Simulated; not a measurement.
# One structure in several materials: (10-10) film, 3 layers, bare

Level of theory: PBE (plane waves to 420 eV, PAW).

Model cells with vacuum, each cut from its own PBE crystal and relaxed in the symmetry of the start; in-plane lattice held, smallest surface cell. Spin was allowed only where a name says so.

No spin-orbit coupling.

```
material                                  gap (eV)
----------------------------------------  --------
ZnS (wurtzite, the less common polytype)      2.23
BN (wurtzite, the less common polytype)       3.64
AlN (wurtzite)                                   …
SiC (wurtzite, 2H)                               …
CdS (wurtzite)                                1.45
ZnO (wurtzite)                                1.04
GaN (wurtzite)                                1.49
```

Task: Fill in the missing entries.

Result: 
- AlN (wurtzite), gap (eV): 2.53
- SiC (wurtzite, 2H), gap (eV): 1.38
